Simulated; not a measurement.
**Σ33 (118) [1-10] symmetric tilt, annealed from start 2, in Si (diamond structure)**

Prepared with modified Tersoff potential of Kumagai et al. (Si.tersoff.mod) in LAMMPS: 40 ps at 1250 K, cooling over 40 ps and minimisation with the cell free along the normal, at the potential's lattice parameter; then scaled to the PBE one. Geometry as solved with the unnamed code with PBE, support functions at accuracy medium on the grid of 420 eV.

```xyz
624
Lattice="31.42 0.00 0.00 0.00 15.47 0.00 0.00 0.00 26.65" Properties=species:S:1:pos:R:3 pbc="T T T"
Si    29.61     0.12     1.51
Si    13.68     2.82     0.81
Si    12.06     1.99     2.37
Si    10.14     1.48     1.09
Si     8.37     1.91     2.72
Si     6.18     2.08     1.77
Si     4.40     2.07     3.35
Si     2.20     2.10     2.32
Si     0.53     2.07     3.94
Si    27.41    14.96     0.84
Si    25.80     0.17     2.48
Si    23.78     0.83     1.43
Si    21.99     0.21     2.90
Si    19.79     0.21     1.91
Si    18.22     0.14     3.74
Si    16.02     0.17     2.81
Si    14.45     0.09     4.59
Si    12.29     0.04     3.68
Si    10.59     0.10     5.36
Si     8.55     0.01     4.13
Si     6.84     0.09     5.80
Si     4.69     0.13     4.70
Si     2.98     0.15     6.31
Si     0.82     0.13     5.30
Si    30.53     0.05     6.91
Si    29.82     2.10     2.83
Si    28.28     2.07     4.64
Si    26.15     2.09     3.78
Si    24.36     2.06     5.38
Si    22.20     2.08     4.34
Si    20.64     2.05     6.10
Si    18.49     2.07     5.11
Si    16.83     2.09     6.81
Si    14.64     2.04     5.92
Si    12.99     2.05     7.66
Si    10.78     2.02     6.78
Si     9.10     2.07     8.49
Si     7.07     2.05     7.18
Si     5.35     2.08     8.80
Si     3.25     2.08     7.65
Si     1.43     2.08     9.12
Si    28.41     0.11     5.95
Si    26.77     0.12     7.69
Si    24.58     0.15     6.79
Si    23.00     0.09     8.57
Si    20.92     0.10     7.43
Si    19.24     0.15     9.09
Si    17.11     0.15     8.09
Si    15.51     0.16     9.80
Si    13.21     0.15     9.08
Si    11.47     0.18    10.81
Si     9.24     0.16     9.92
Si     7.46     0.18    11.61
Si     5.54     0.16    10.18
Si     3.64     0.18    11.54
Si     1.65     0.16    10.41
Si     0.17     0.18    12.19
Si    30.77     2.03     8.08
Si    29.22     1.97     9.78
Si    26.96     2.05     9.06
Si    25.28     2.02    10.81
Si    23.13     2.05     9.89
Si    21.50     2.10    11.63
Si    19.49     2.09    10.42
Si    17.97     2.10    12.20
Si    15.83     2.03    11.20
Si    14.23     1.47    12.81
Si    12.02     2.11    12.10
Si    11.03     2.85    14.15
Si     7.25     2.14    13.03
Si     3.34     2.12    12.85
Si     1.05     2.13    13.58
Si    29.48     0.12    11.20
Si    27.94     0.76    12.81
Si    25.78     0.10    12.10
Si    24.79    14.97    14.17
Si    21.19     0.16    12.97
Si    18.84     0.18    13.63
Si     5.96     0.19    26.89
Si     1.88     0.17     0.98
Si    19.62     2.15    26.93
Si    15.83     2.16     1.50
Si    29.60     4.10     1.50
Si    13.65     5.30     0.85
Si    12.07     5.92     2.52
Si    10.07     6.59     1.48
Si     8.28     5.94     2.89
Si     6.15     5.99     1.81
Si     4.38     5.95     3.37
Si     2.20     5.98     2.33
Si     0.58     5.96     4.00
Si    27.41     4.75     0.84
Si    25.82     4.01     2.47
Si    23.79     3.39     1.42
Si    22.00     3.98     2.91
Si    19.82     4.04     1.91
Si    18.32     4.02     3.79
Si    16.14     4.02     2.92
Si    14.40     3.98     4.58
Si    12.16     3.93     3.77
Si    10.53     3.97     5.46
Si     8.56     3.91     4.12
Si     6.83     3.97     5.77
Si     4.69     4.00     4.69
Si     2.99     4.00     6.31
Si     0.84     4.00     5.26
Si    30.55     3.99     6.84
Si    29.91     5.97     2.93
Si    28.14     5.95     4.57
Si    25.90     5.96     3.79
Si    24.29     5.95     5.47
Si    22.26     5.97     4.22
Si    20.66     5.96     6.01
Si    18.49     5.96     5.11
Si    16.86     5.90     6.84
Si    14.68     5.89     5.97
Si    13.00     5.96     7.68
Si    10.79     5.93     6.80
Si     9.10     5.94     8.51
Si     7.05     5.88     7.23
Si     5.33     5.93     8.82
Si     3.25     5.94     7.64
Si     1.45     5.94     9.14
Si    28.41     4.02     5.92
Si    26.75     3.95     7.64
Si    24.56     3.98     6.77
Si    22.94     3.98     8.52
Si    20.86     4.02     7.39
Si    19.23     4.02     9.10
Si    17.06     3.99     8.21
Si    15.44     4.02     9.97
Si    13.26     4.00     8.98
Si    11.68     4.03    10.74
Si     9.36     4.01     9.93
Si     7.49     4.05    11.58
Si     5.55     4.01    10.18
Si     3.65     4.03    11.54
Si     1.65     4.01    10.40
Si     0.15     4.01    12.18
Si    30.78     5.88     8.17
Si    29.19     5.80     9.87
Si    27.02     5.89     8.95
Si    25.45     5.83    10.69
Si    23.23     5.90     9.89
Si    21.53     5.97    11.59
Si    19.49     5.95    10.42
Si    17.97     5.99    12.21
Si    15.83     6.03    11.20
Si    14.24     6.64    12.80
Si    12.03     5.98    12.09
Si    11.03     5.32    14.14
Si     7.26     5.98    13.03
Si     3.36     5.98    12.83
Si     1.07     6.00    13.56
Si    29.48     3.84    11.14
Si    27.90     3.22    12.73
Si    25.74     3.95    12.10
Si    24.78     4.79    14.14
Si    21.18     4.06    12.96
Si    18.84     4.07    13.61
Si     5.97     4.08    26.90
Si     1.88     4.05     1.00
Si    19.60     6.00    26.96
Si    15.82     5.93     1.54
Si    29.61     7.86     1.51
Si    13.66    10.55     0.88
Si    12.11     9.75     2.55
Si    10.07     9.06     1.57
Si     8.26     9.69     2.95
Si     6.15     9.82     1.82
Si     4.38     9.81     3.38
Si     2.19     9.84     2.33
Si     0.51     9.83     3.96
Si    27.41     7.23     0.84
Si    25.81     7.92     2.47
Si    23.79     8.57     1.43
Si    21.99     7.96     2.90
Si    19.80     7.95     1.92
Si    18.24     7.89     3.74
Si    16.04     7.91     2.83
Si    14.56     7.86     4.70
Si    12.43     7.83     3.84
Si    10.60     7.86     5.41
Si     8.46     7.80     4.35
Si     6.77     7.85     5.94
Si     4.68     7.88     4.73
Si     2.97     7.89     6.33
Si     0.81     7.90     5.31
Si    30.53     7.83     6.91
Si    29.81     9.84     2.84
Si    28.28     9.82     4.65
Si    26.15     9.83     3.78
Si    24.36     9.81     5.39
Si    22.21     9.83     4.35
Si    20.65     9.81     6.12
Si    18.51     9.82     5.13
Si    16.89     9.84     6.87
Si    14.72     9.79     6.02
Si    13.01     9.79     7.70
Si    10.79     9.76     6.84
Si     9.09     9.81     8.54
Si     7.03     9.80     7.28
Si     5.31     9.82     8.86
Si     3.23     9.81     7.68
Si     1.41     9.81     9.15
Si    28.41     7.86     5.94
Si    26.76     7.87     7.67
Si    24.57     7.89     6.78
Si    23.00     7.86     8.57
Si    20.92     7.86     7.43
Si    19.24     7.87     9.10
Si    17.12     7.86     8.10
Si    15.52     7.89     9.80
Si    13.22     7.88     9.09
Si    11.47     7.90    10.82
Si     9.25     7.88     9.93
Si     7.46     7.91    11.62
Si     5.54     7.88    10.19
Si     3.65     7.91    11.54
Si     1.66     7.88    10.40
Si     0.19     7.87    12.19
Si    30.70     9.74     8.24
Si    29.16     9.64    10.03
Si    26.99     9.76     9.10
Si    25.44     9.70    10.94
Si    23.25     9.76     9.99
Si    21.52     9.83    11.63
Si    19.51     9.82    10.42
Si    17.98     9.83    12.20
Si    15.83     9.76    11.20
Si    14.23     9.20    12.81
Si    12.02     9.84    12.10
Si    11.03    10.58    14.14
Si     7.25     9.88    13.03
Si     3.36     9.85    12.83
Si     1.07     9.88    13.57
Si    29.48     7.61    11.29
Si    28.03     7.02    13.05
Si    25.87     7.63    12.13
Si    24.78     7.26    14.16
Si    21.18     7.90    12.96
Si    18.84     7.92    13.63
Si     5.98     7.93    26.89
Si     1.89     7.92     0.98
Si    19.62     9.89    26.93
Si    15.83     9.89     1.52
Si    29.60    11.83     1.50
Si    13.66    13.02     0.86
Si    12.03    13.43     2.50
Si    10.09    12.88     1.24
Si     8.32    13.46     2.79
Si     6.15    13.68     1.80
Si     4.38    13.66     3.37
Si     2.19    13.70     2.33
Si     0.58    13.67     4.02
Si    27.41    12.48     0.84
Si    25.82    11.75     2.47
Si    23.79    11.14     1.42
Si    22.00    11.72     2.91
Si    19.82    11.77     1.92
Si    18.33    11.75     3.79
Si    16.15    11.76     2.93
Si    14.48    11.70     4.68
Si    12.26    11.63     3.94
Si    10.53    11.70     5.52
Si     8.50    11.64     4.28
Si     6.77    11.70     5.88
Si     4.66    11.74     4.73
Si     2.96    11.73     6.34
Si     0.79    11.72     5.35
Si    30.51    11.72     6.97
Si    29.91    13.70     2.94
Si    28.15    13.68     4.58
Si    25.91    13.69     3.80
Si    24.30    13.67     5.49
Si    22.27    13.69     4.23
Si    20.68    13.68     6.03
Si    18.50    13.69     5.11
Si    16.86    13.66     6.84
Si    14.68    13.66     5.97
Si    13.00    13.70     7.68
Si    10.79    13.68     6.80
Si     9.09    13.69     8.51
Si     7.05    13.66     7.22
Si     5.32    13.70     8.82
Si     3.23    13.68     7.65
Si     1.44    13.69     9.16
Si    28.41    11.76     5.96
Si    26.78    11.69     7.69
Si    24.58    11.71     6.81
Si    23.01    11.70     8.60
Si    20.92    11.76     7.44
Si    19.25    11.77     9.12
Si    17.09    11.76     8.23
Si    15.45    11.77     9.98
Si    13.28    11.76     9.00
Si    11.69    11.78    10.75
Si     9.36    11.76     9.95
Si     7.50    11.79    11.59
Si     5.55    11.77    10.19
Si     3.66    11.78    11.55
Si     1.66    11.75    10.40
Si     0.20    11.75    12.21
Si    30.72    13.62     8.30
Si    29.14    13.54    10.07
Si    27.04    13.63     9.01
Si    25.57    13.57    10.83
Si    23.31    13.64     9.98
Si    21.55    13.71    11.61
Si    19.51    13.70    10.43
Si    17.98    13.73    12.21
Si    15.84    13.77    11.20
Si    14.24    14.38    12.80
Si    12.03    13.73    12.09
Si    11.03    13.05    14.14
Si     7.25    13.72    13.03
Si     3.34    13.72    12.83
Si     1.05    13.74    13.56
Si    29.46    11.53    11.38
Si    28.04    11.08    13.20
Si    25.89    11.64    12.27
Si    24.80    12.51    14.21
Si    21.19    11.79    12.97
Si    18.85    11.80    13.61
Si     5.95    11.80    26.89
Si     1.88    11.78     0.99
Si    19.60    13.74    26.96
Si    15.82    13.65     1.54
Si    31.20     0.19    26.36
Si    12.71     2.37    25.36
Si    10.52     3.00    26.02
Si     8.95     2.38    24.44
Si     6.87     2.20    25.50
Si     5.38     2.20    23.73
Si     3.38     2.17    24.87
Si     1.48     2.20    23.51
Si    26.43     0.11    25.42
Si    24.20    15.02    26.11
Si    22.61     0.17    24.51
Si    20.49     0.21    25.54
Si    18.96     0.24    23.76
Si    16.94     0.23    24.95
Si    15.26     0.30    23.27
Si    13.08     0.34    24.19
Si    11.48     0.30    22.39
Si     9.27     0.40    23.22
Si     7.69     0.31    21.51
Si     5.59     0.26    22.47
Si     3.78     0.27    20.99
Si     1.70     0.28    22.16
Si    31.40     0.33    20.56
Si    30.97     2.16    24.94
Si    29.12     2.19    23.31
Si    26.84     2.17    24.22
Si    25.23     2.20    22.41
Si    23.01     2.18    23.31
Si    21.39     2.21    21.55
Si    19.22     2.18    22.44
Si    17.57     2.17    20.74
Si    15.49     2.19    21.85
Si    13.89     2.17    20.09
Si    11.70     2.19    20.97
Si    10.05     2.15    19.25
Si     7.90     2.19    20.16
Si     6.19     2.16    18.58
Si     4.04     2.18    19.63
Si     2.34     2.19    18.01
Si    29.36     0.30    21.84
Si    27.66     0.33    20.14
Si    25.45     0.30    21.00
Si    23.77     0.33    19.29
Si    21.58     0.32    20.15
Si    19.95     0.29    18.42
Si    17.78     0.27    19.33
Si    16.19     0.24    17.53
Si    14.11     0.25    18.67
Si    12.47     0.23    16.94
Si    10.30     0.25    17.86
Si     8.66     0.23    16.14
Si     6.52     0.24    17.25
Si     4.84     0.22    15.63
Si     2.66     0.24    16.69
Si     0.89     0.21    15.13
Si     0.20     2.23    19.09
Si    29.90     2.29    17.43
Si    27.87     2.22    18.67
Si    26.22     2.26    16.94
Si    24.05     2.22    17.88
Si    22.44     2.17    16.13
Si    20.22     2.19    17.03
Si    18.65     2.16    15.22
Si    16.47     2.23    16.23
Si    14.68     2.82    14.75
Si    12.64     2.32    15.81
Si     8.84     2.22    14.83
Si     5.14     2.16    14.32
Si    30.18     0.26    16.22
Si    28.40    15.08    14.81
Si    26.37     0.15    15.84
Si    22.63     0.16    14.85
Si     3.68     0.22    26.15
Si    17.28     2.17    26.27
Si    31.20     4.09    26.36
Si    12.68     6.00    25.44
Si    10.49     5.44    26.11
Si     8.95     6.08    24.51
Si     6.85     6.02    25.51
Si     5.37     6.03    23.72
Si     3.37     6.02    24.86
Si     1.48     6.03    23.49
Si    26.42     4.21    25.41
Si    24.19     4.74    26.12
Si    22.60     4.19    24.50
Si    20.46     4.11    25.51
Si    18.94     4.13    23.72
Si    16.92     4.11    24.91
Si    15.28     4.16    23.16
Si    13.08     4.21    23.96
Si    11.43     4.17    22.26
Si     9.21     4.24    23.07
Si     7.66     4.17    21.37
Si     5.59     4.12    22.42
Si     3.78     4.12    20.95
Si     1.69     4.12    22.11
Si    31.38     4.14    20.50
Si    30.97     6.01    24.90
Si    29.17     6.04    23.20
Si    26.90     6.03    23.97
Si    25.19     6.06    22.29
Si    22.93     6.05    23.09
Si    21.33     6.06    21.39
Si    19.21     6.06    22.40
Si    17.55     6.11    20.72
Si    15.47     6.14    21.87
Si    13.88     6.11    20.10
Si    11.68     6.13    20.99
Si    10.04     6.11    19.26
Si     7.91     6.17    20.22
Si     6.20     6.11    18.62
Si     4.04     6.08    19.64
Si     2.33     6.07    18.02
Si    29.35     4.10    21.81
Si    27.66     4.13    20.09
Si    25.46     4.11    20.99
Si    23.81     4.13    19.25
Si    21.62     4.10    20.14
Si    19.97     4.09    18.44
Si    17.82     4.12    19.44
Si    16.26     4.11    17.68
Si    14.15     4.14    18.81
Si    12.38     4.12    17.27
Si    10.19     4.13    18.00
Si     8.52     4.10    16.26
Si     6.43     4.14    17.34
Si     4.82     4.11    15.65
Si     2.63     4.13    16.68
Si     0.86     4.11    15.10
Si     0.19     6.12    19.13
Si    29.90     6.20    17.48
Si    27.91     6.11    18.79
Si    26.23     6.19    17.15
Si    24.01     6.11    17.95
Si    22.31     6.04    16.25
Si    20.14     6.06    17.15
Si    18.66     6.00    15.26
Si    16.47     5.98    16.23
Si    14.69     5.36    14.76
Si    12.64     5.90    15.80
Si     8.85     5.97    14.83
Si     5.15     6.02    14.31
Si    30.10     4.30    16.05
Si    28.34     4.74    14.44
Si    26.43     4.34    15.75
Si    22.62     4.15    14.84
Si     3.68     4.09    26.17
Si    17.25     6.01    26.30
Si    31.20     7.93    26.36
Si    12.54    10.14    25.51
Si    10.39    10.60    26.50
Si     8.97    10.14    24.69
Si     6.81     9.91    25.53
Si     5.36     9.93    23.73
Si     3.37     9.89    24.88
Si     1.48     9.90    23.52
Si    26.42     7.83    25.42
Si    24.20     7.28    26.12
Si    22.61     7.89    24.52
Si    20.47     7.94    25.55
Si    18.94     7.96    23.77
Si    16.92     7.96    24.96
Si    15.17     8.03    23.34
Si    12.96     8.08    24.29
Si    11.45     8.03    22.43
Si     9.31     8.13    23.40
Si     7.73     8.05    21.63
Si     5.59     7.99    22.49
Si     3.78     7.99    20.99
Si     1.70     7.98    22.16
Si    31.40     8.03    20.55
Si    30.97     9.88    24.95
Si    29.12     9.91    23.33
Si    26.83     9.89    24.23
Si    25.22     9.92    22.43
Si    23.00     9.91    23.32
Si    21.37     9.91    21.57
Si    19.20     9.90    22.46
Si    17.52     9.91    20.79
Si    15.42     9.94    21.93
Si    13.87     9.91    20.13
Si    11.68     9.94    21.03
Si    10.04     9.90    19.29
Si     7.94     9.95    20.29
Si     6.23     9.91    18.66
Si     4.06     9.92    19.65
Si     2.36     9.93    18.04
Si    29.35     8.02    21.84
Si    27.66     8.04    20.13
Si    25.44     8.02    21.01
Si    23.77     8.04    19.29
Si    21.58     8.03    20.16
Si    19.95     8.03    18.43
Si    17.77     8.03    19.34
Si    16.18     7.98    17.54
Si    14.10     8.01    18.69
Si    12.46     7.98    16.95
Si    10.30     8.00    17.87
Si     8.65     7.97    16.15
Si     6.51     8.01    17.26
Si     4.84     7.97    15.64
Si     2.64     8.00    16.68
Si     0.86     7.99    15.12
Si     0.24     9.96    19.19
Si    29.95    10.03    17.58
Si    27.86     9.96    18.73
Si    26.11    10.02    17.08
Si    23.96     9.97    17.97
Si    22.43     9.91    16.15
Si    20.21     9.92    17.03
Si    18.64     9.89    15.22
Si    16.46     9.96    16.23
Si    14.68    10.55    14.74
Si    12.64    10.05    15.81
Si     8.85     9.95    14.83
Si     5.15     9.90    14.31
Si    30.10     8.20    16.11
Si    28.32     8.75    14.54
Si    26.37     8.11    15.74
Si    22.62     7.92    14.84
Si     3.69     7.95    26.15
Si    17.27     9.91    26.28
Si    31.19    11.82    26.36
Si    12.60    13.93    25.56
Si    10.44    14.63    26.41
Si     9.00    14.05    24.64
Si     6.85    13.81    25.52
Si     5.38    13.79    23.73
Si     3.38    13.76    24.86
Si     1.48    13.79    23.50
Si    26.42    11.95    25.40
Si    24.19    12.48    26.12
Si    22.59    11.93    24.50
Si    20.45    11.85    25.51
Si    18.93    11.86    23.72
Si    16.91    11.85    24.92
Si    15.16    11.92    23.27
Si    12.92    12.01    24.12
Si    11.41    11.92    22.32
Si     9.28    12.04    23.33
Si     7.74    11.93    21.55
Si     5.61    11.86    22.46
Si     3.80    11.86    20.98
Si     1.73    11.84    22.17
Si    31.42    11.86    20.60
Si    30.97    13.75    24.91
Si    29.17    13.79    23.21
Si    26.90    13.77    23.98
Si    25.19    13.80    22.30
Si    22.92    13.79    23.10
Si    21.32    13.81    21.40
Si    19.20    13.81    22.41
Si    17.55    13.82    20.73
Si    15.47    13.84    21.88
Si    13.88    13.83    20.10
Si    11.68    13.85    20.99
Si    10.05    13.84    19.26
Si     7.93    13.85    20.23
Si     6.22    13.82    18.63
Si     4.07    13.81    19.66
Si     2.36    13.80    18.06
Si    29.36    11.82    21.86
Si    27.66    11.85    20.16
Si    25.44    11.84    21.03
Si    23.74    11.86    19.35
Si    21.56    11.82    20.20
Si    19.95    11.81    18.46
Si    17.81    11.84    19.45
Si    16.25    11.84    17.69
Si    14.14    11.86    18.82
Si    12.39    11.84    17.27
Si    10.19    11.86    18.01
Si     8.53    11.84    16.26
Si     6.44    11.85    17.36
Si     4.83    11.83    15.66
Si     2.65    11.87    16.71
Si     0.88    11.85    15.15
Si     0.27    13.83    19.28
Si    30.00    13.88    17.69
Si    27.91    13.83    18.86
Si    26.11    13.87    17.35
Si    23.90    13.81    18.06
Si    22.30    13.77    16.27
Si    20.13    13.78    17.15
Si    18.66    13.73    15.26
Si    16.47    13.71    16.23
Si    14.69    13.09    14.75
Si    12.64    13.62    15.80
Si     8.85    13.71    14.82
Si     5.14    13.75    14.31
Si    30.21    12.00    16.29
Si    28.41    12.63    14.90
Si    26.37    12.06    15.93
Si    22.63    11.88    14.86
Si     3.66    11.82    26.16
Si    17.26    13.75    26.29
```
